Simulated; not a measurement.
Consider the reaction energy. Reaction: 1/2 AlSi11H3O25 (P1) + H2O (gas) → 1/2 AlSi11H7O27 (P1). Negative: the products are lower in energy.

AlSi11H7O27 (P1), 46 atoms in the cell; this is a structure built by hand that this text hasn't matched to a measured one, k-point mesh 4×4×4 on the run's own vectors.
```
CELL_PARAMETERS angstrom
      9.34769    -0.20407    -0.18041
     -0.89381     9.24749    -0.19589
     -0.85341    -0.92962     9.21741
ATOMIC_POSITIONS crystal
  Al 0.35963 0.14073 0.87274
  Si 0.67447 0.91063 0.09509
  Si 0.91227 0.35868 0.09629
  Si 0.11877 0.69755 0.87071
  Si 0.12401 0.90404 0.31560
  Si 0.91126 0.14379 0.64921
  Si 0.13746 0.91428 0.64883
  Si 0.90271 0.13481 0.31548
  Si 0.89833 0.68296 0.09244
  Si 0.12985 0.36941 0.87030
  Si 0.68933 0.12999 0.86808
  Si 0.35105 0.91953 0.09881
  O  0.28197 0.00621 0.73339
  O  0.76146 0.03127 0.22488
  O  0.79188 0.25203 0.98379
  O  0.24549 0.79534 0.98563
  O  0.02093 0.76680 0.22022
  O  0.00363 0.29045 0.74111
  O  0.66932 0.97611 0.93872
  O  0.36862 0.07703 0.04320
  O  0.96435 0.68052 0.93716
  O  0.06520 0.37758 0.02761
  O  0.99792 0.00388 0.65349
  O  0.04640 0.05167 0.30916
  O  0.28124 0.93333 0.25434
  O  0.76097 0.10426 0.71752
  O  0.27506 0.29645 0.87500
  O  0.75299 0.76310 0.08205
  O  0.93326 0.28791 0.24797
  O  0.09509 0.76343 0.71820
  O  0.50998 0.86284 0.13039
  O  0.53661 0.19062 0.82777
  O  0.17301 0.53785 0.83441
  O  0.85504 0.51711 0.12797
  O  0.87019 0.17410 0.48185
  O  0.15715 0.86565 0.47920
  H  0.53825 0.28266 0.70510
  O  0.54143 0.35214 0.62466
  H  0.49093 0.29996 0.52606
  H  0.49382 0.44416 0.65798
  O  0.40958 0.22463 0.37872
  H  0.37272 0.12032 0.35903
  H  0.42326 0.25302 0.28318
  O  0.43015 0.57905 0.70572
  H  0.34427 0.56007 0.75741
  H  0.49565 0.65557 0.76753
```

AlSi11H3O25 (P1), 40 atoms in the cell; this is a structure built by hand that this text hasn't matched to a measured one, k-point mesh 4×4×4 on the run's own vectors.
```xyz
40
Lattice="9.3544 -0.0599 -0.0577 -0.7506 9.3561 -0.0610 -0.7434 -0.8063 9.2638" Properties=species:S:1:pos:R:3 pbc="T T T"
Al     7.8592     6.0852     1.1344
Si     0.1758     2.4331     8.2491
Si     5.5357     0.2647     8.3156
Si     2.4120     8.1104     1.0306
Si     0.0807     7.8249     6.2497
Si     7.9548     0.6137     3.1457
Si     0.1616     7.8622     3.1531
Si     7.8491     0.4824     6.2611
Si     2.4639     0.2869     8.2776
Si     5.4788     8.2113     1.1574
Si     8.0046     2.8595     1.0391
Si     0.0455     5.4808     8.2931
O      8.8060     6.4965     2.5092
O      8.6268     1.7034     7.0118
O      6.9366     2.1682     0.0565
O      1.9101     6.9272     0.0396
O      1.9466    -0.5811     7.0144
O      6.7103    -0.1352     2.4138
O      0.0838     3.1820     0.4030
O      7.9439     5.3780     8.8976
O      3.0935     0.2195     0.3787
O      4.8220     8.1652     8.9728
O     -0.0261    -0.1588     3.0471
O      7.9608     8.4638     6.3125
O      0.0305     6.3590     6.9239
O      8.1727     2.0708     2.4354
O      6.3093     6.8481     1.1184
O      1.5698     1.6297     8.4494
O      6.3889     0.2341     6.9366
O      1.5598     8.1913     2.3947
O      0.5352     3.9684     7.8881
O      7.3167     4.3421     1.4021
O      3.9412     7.7683     1.4623
O      4.0096     0.7200     8.0007
O      7.5979     0.8870     4.7067
O      0.5329     7.6517     4.7153
H      6.2800     4.3216     1.5845
O      4.8172     4.5148     1.6947
H      4.4089     4.3737     2.5641
H      4.7656     5.4816     1.5246
```

An isolated H2O molecule (singlet) in a box of 11 × 13 × 13 Å.

All numbers come from an electronic-structure code, plane waves with PAW, its PAW set soft_1, cutoff 420 eV, 500 eV for r2SCAN. The structures are at rest with PBE+D3(BJ); other levels are single points on them. HSE06 runs on coarser k-point meshes, mended by the PBE difference between the two meshes. Neutral cells; Fermi-Dirac smearing of at most 0.05 eV in the solids, energies taken to zero width. The lattices are those relaxed with PBE+D3(BJ), so at other levels the solids can be strained, which adds to the spread. Larger cells are relaxed from a start prepared with the learned potential CHGNet, on a coarser mesh till forces fall under 0.03 eV/Å, which some starts already meet. A dispersion term (D3(BJ), or D4 for r2SCAN) was computed beside these levels and is taken off wherever the name lacks it. Space groups of crystals are read within 0.01 Å. No zero-point or thermal terms. No structure search was made; lower ones may exist.

Task: Estimate the value that HSE06 returns for this input.

Result: -0.59 eV, for 1/2 AlSi11H3O25 (P1) + H2O (gas) → 1/2 AlSi11H7O27 (P1).

Task: How does the value move with the functional?

Result: 
```
Method      value (eV)  less HSE06
----------  ----------  ----------
PBE              -0.61       -0.02
PBE+D3(BJ)       -0.80       -0.21
r2SCAN           -0.67       -0.08
```

The levels shown span 0.21 eV, from PBE+D3(BJ) (-0.80) to HSE06 (-0.59).
